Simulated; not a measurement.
## WS2, element substitutions

Base system: WS$_{2}$ in the 2H-MoS2 type structure (space group P6_3/mmc, No. 194; a = 3.1148 Å, c = 11.7731 Å; layered, stacked along the Cartesian z axis).

Each row replaces one element on all its sites; cell and atoms are relaxed.

The values are results of PBEsol-D3(BJ), no SOC, not measurements.

Candidates:
(a) W → P
(b) S → Mo
(c) S → Ru

For the base:

* **Volume per atom**: 16.49 Å³

Task: Order them by volume per atom, lowest first.

Result: (c) S → Ru (13.83 Å³), (b) S → Mo (15.33 Å³), (a) W → P (16.29 Å³)

Stability against distortions was not tested. As relaxed here, PS2, Mo2W and Ru2W are hypothetical phases, not in the database extracts checked. All final runs are without spin polarisation. Mo2W and Ru2W changed shape or symmetry markedly on relaxing and may have left the parent's structure type. The D3 term's C6 switches between coordination references near this geometry, which can add small steps to energies.
